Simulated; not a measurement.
Starting structure for the (100) surface of rock-salt TaC, B on all C sites of the top plane (bottom of the slab: a bare face, its two planes held).

```yaml
crystal:
  lattice:
    - [3.16473, 0.00000, 0.00000]
    - [0.00000, 3.16473, 0.00000]
    - [0.00000, 0.00000, 27.50000]
  atoms:
    - { symbol: C, position: [0.00000, 0.00000, 0.29569] }
    - { symbol: Ta, position: [0.50000, 0.50000, 0.29569] }
    - { symbol: C, position: [0.50000, 0.50000, 0.37707] }
    - { symbol: Ta, position: [0.00000, 0.00000, 0.37707] }
    - { symbol: C, position: [0.00000, 0.00000, 0.45844] }
    - { symbol: Ta, position: [0.50000, 0.50000, 0.45844] }
    - { symbol: C, position: [0.50000, 0.50000, 0.53981] }
    - { symbol: Ta, position: [0.00000, 0.00000, 0.53981] }
    - { symbol: C, position: [0.00000, 0.00000, 0.62119] }
    - { symbol: Ta, position: [0.50000, 0.50000, 0.62119] }
    - { symbol: B, position: [0.50000, 0.50000, 0.70431] }
    - { symbol: Ta, position: [0.00000, 0.00000, 0.70431] }
```

The numbers are results of PBE (plane waves to 420 eV, PAW), not measurements.

Slab: 12 atoms, 11.2 Å thick at the start; k 12x12x1, smearing 0.1 eV, dipole-corrected; 4 atoms held, the rest relaxed; start symmetry kept, larger cells not searched; no spin, no spin-orbit, no U. Held atoms (counted from 1): 1, 2, 3, 4.

Which atoms move most when this structure relaxes, how far, and what energy is gained?

the energy falls by 0.48 eV. In PBE it lies 0.06 eV a 1x1 cell over the lowest computed structure of the same composition (B on all C sites of the second plane). Moves over a fifth of the largest (Å, atoms counted from 1):

| atom | Δx | Δy | Δz |
|---|---|---|---|
| Ta12 | 0.00 | 0.00 | -0.19 |
| B11 | 0.00 | 0.00 | 0.11 |
| Ta10 | 0.00 | 0.00 | -0.05 |

Path of the relaxation:

```json
[
 {"step": "1", "E − E_final (eV)": "0.476", "largest force component (eV/Å)": "3.254"},
 {"step": "2", "E − E_final (eV)": "0.042", "largest force component (eV/Å)": "1.005"},
 {"step": "3", "E − E_final (eV)": "0.006", "largest force component (eV/Å)": "0.251"},
 {"step": "4", "E − E_final (eV)": "0.000", "largest force component (eV/Å)": "0.053"},
 {"step": "5", "E − E_final (eV)": "0.000", "largest force component (eV/Å)": "0.006"}
]
```
